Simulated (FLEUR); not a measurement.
A self-consistent single point of a sheet of PtSe₂ (3 atoms in the cell) with FLEUR.

Method: PBE, all-electron FLAPW (FLEUR, film geometry), scalar-relativistic valence.

The change in words: atoms moved at random; dVac: 10.44 bohr → 10.17 bohr; dTilda: 12.94 bohr → 12.67 bohr. Reference geometry:
```yaml
crystal:
  lattice:
    - [3.60789, 0.00000, 0.00000]
    - [-1.80394, 3.12452, 0.00000]
    - [0.00000, 0.00000, 16.98204]
  atoms:
    - { symbol: Pt, position: [0.00000, 0.00000, 0.50000] }
    - { symbol: Se, position: [0.33333, 0.66667, 0.58780] }
    - { symbol: Se, position: [0.66667, 0.33333, 0.41220] }
```

Reference input (self-consistent single point, DFT, PBE, all-electron FLAPW (FLEUR, film geometry), scalar-relativistic valence): Kmax = 3.6 1/bohr; GmaxXC = 10.8 1/bohr; xcFunctional = pbe; jspins = 1; l_soc = F; mode = gauss; fermiSmearingEnergy = 0.00367493 Htr; mesh (inpgen div1-3) = 7 7 1; inpgen gamma flag = false; Gmax = 10.8 1/bohr; numbands = 0; maxIterBroyd = 99. This run's input differs from it in these lines:

```diff
@@ -5,3 +5,3 @@
 -3.4089582373 5.9044889033 0.0000000000
-0.0000000000 0.0000000000 14.6352499907 11.6352499907
+0.0000000000 0.0000000000 14.5665102100 11.5665102100
 1.0
@@ -10,5 +10,5 @@
 3
-78 0.0000000000 0.0000000000 0.0000000000
-34 0.3333333333 0.6666666667 2.8176249953
-34 0.6666666667 0.3333333333 -2.8176249953
+78 -0.0052910000 -0.0259620000 0.0044607047
+34 0.3389560000 0.6762600000 2.7832551050
+34 0.6663360000 0.3497020000 -2.7832551050
 
@@ -42,3 +42,3 @@
       <xi:include xmlns:xi="http://www.w3.org/2001/XInclude" href="sym.xml"> </xi:include>
-      <filmLattice scale="1.0" dVac="10.4400" dTilda="12.9400">
+      <filmLattice scale="1.0" dVac="10.1700" dTilda="12.6700">
          <bravaisMatrixFilm>
@@ -48,2 +48,3 @@
          <vacuumEnergyParameters vacuum="1" spinUp="-.25" spinDown="-.25"/>
+         <vacuumEnergyParameters vacuum="2" spinUp="-.25" spinDown="-.25"/>
       </filmLattice>
@@ -78,3 +79,3 @@
       <atomGroup species="Platinum (Pt)">
-         <filmPos label="                   1">.0000000000 .0000000000 .0000000000</filmPos>
+         <filmPos label="                   1">-.0052910000 -.0259620000 .0044607047</filmPos>
          <force calculate="T" relaxXYZ="TTT"/>
@@ -82,4 +83,7 @@
       <atomGroup species="Selenium (Se)">
-         <filmPos label="                   2">1.000/3.000 -1.000/3.000 2.8176249953</filmPos>
-         <filmPos label="                   3">-1.000/3.000 1.000/3.000 -2.8176249953</filmPos>
+         <filmPos label="                   2">.3389560000 -.3237400000 2.7832551050</filmPos>
+         <force calculate="T" relaxXYZ="TTT"/>
+      </atomGroup>
+      <atomGroup species="Selenium (Se)">
+         <filmPos label="                   3">-.3336640000 .3497020000 -2.7832551050</filmPos>
          <force calculate="T" relaxXYZ="TTT"/>
```

Log, with long lists cut:

```
 Iteration:     1   Distance:      14.33605136 me/bohr^3
 Iteration:     2   Distance:      12.80090947 me/bohr^3
 Iteration:     3   Distance:       5.43880653 me/bohr^3
 Iteration:     4   Distance:       1.99945677 me/bohr^3
 Iteration:     5   Distance:       1.40073150 me/bohr^3
   [... 22 lines left out ...]
 Iteration:    28   Distance:       0.00002824 me/bohr^3
 Iteration:    29   Distance:       0.00004362 me/bohr^3
 Iteration:    30   Distance:       0.00004294 me/bohr^3
 Iteration:    31   Distance:       0.00000393 me/bohr^3
 Reset of history
 Run finished successfully
 Stop message:
   Structural relaxation: new displacements generated

[file out, last iteration]
             iter=     32
[...]
          vacuum :                            -0.0166535749
 9990nmzxy=  100
 9992nmzdiff=  153
 9992nmzdiff=  153
          vacuum :                            -0.1075084968
          total density-effective poten   -4.0304697894E+04
          vacuum :                            -0.0808038732
          total charge density-energy d   -5.3335696114E+02
 Updated energy parameters for spin:           1
[...]
 fermi energy and band-weighting factors:

[...]
FERMIE:
          first approx. to ef    (T=0)  :  -0.194683 htr   (energy of the highest occ. eigenvalue)
          number of occ. states  (T=0)  :        600
          first approx. to seigv (T=0)  : -60.398818 htr
   [... lines left out ...]
          total moment                 =     0.00000
 Direct bandgap for spin            1 :    5.1075976292561276E-002  Htr
 ---->    free energy=                    -23307.1789091653 htr
   [... lines left out ...]
 TOTAL FORCE FOR ATOM TYPE=  1  X=  0.052   Y= -0.153   Z=  0.004
                       FX_TOT=-0.013258 FY_TOT= 0.043219 FZ_TOT= 0.001012
 TOTAL FORCE FOR ATOM TYPE=  2  X=  3.415   Y= -1.912   Z=  2.783
                       FX_TOT= 0.005433 FY_TOT=-0.018092 FZ_TOT= 0.004576
 TOTAL FORCE FOR ATOM TYPE=  3  X= -3.467   Y=  2.065   Z= -2.783
                       FX_TOT= 0.007819 FY_TOT=-0.025141 FZ_TOT=-0.005577
```

The run converged in 31 iterations. FLEUR gives forces in its relaxation mode, with a further iteration, so its stop message speaks of a relaxation. 

The starting cell was generated: these elements placed on a structure prototype, without a prior relaxation; it need not be a known phase or ordering of this composition. Its lattice was rescaled in the plane by a random factor within 2.5 % of one. For this run, on top of that: atoms moved at random. Spin-orbit coupling is off. Values depend on the basis (sphere radii, cutoffs, local orbitals), which need not be converged.

These are the values that this program gave, and no reference: the default basis lacks the next d shell.

Cost on one core of a shared machine: roughly 5 min.
